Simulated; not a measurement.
End structure of a W slab with (110) faces (8 atoms a cell, 8 planes), at the in-plane lattice given:

```yaml
crystal:
  lattice:
    - [3.16000, 0.00000, 0.00000]
    - [1.58000, 2.23446, 0.00000]
    - [0.00000, 0.00000, 35.00000]
  atoms:
    - { symbol: W, position: [0.00000, 0.00000, 0.22857] }
    - { symbol: W, position: [0.50000, 0.00000, 0.29241] }
    - { symbol: W, position: [0.00000, 0.00000, 0.35625] }
    - { symbol: W, position: [0.49991, 0.00015, 0.42085] }
    - { symbol: W, position: [0.99990, 0.00029, 0.48571] }
    - { symbol: W, position: [0.49989, 0.00039, 0.55027] }
    - { symbol: W, position: [0.99984, 0.00048, 0.61523] }
    - { symbol: W, position: [0.49962, 0.00049, 0.67777] }
```

Set-up: 8 atoms; mesh 11x13x1; 0.1 eV smearing; dipole correction on; 3 atoms held, the rest relaxed; started from hand-built positions of the bare slab, free host atoms shaken by 0.03 Å; no spin, no spin-orbit, no U.

Q: What is the computed work function of the top face (PBE)?

A: 4.85 eV
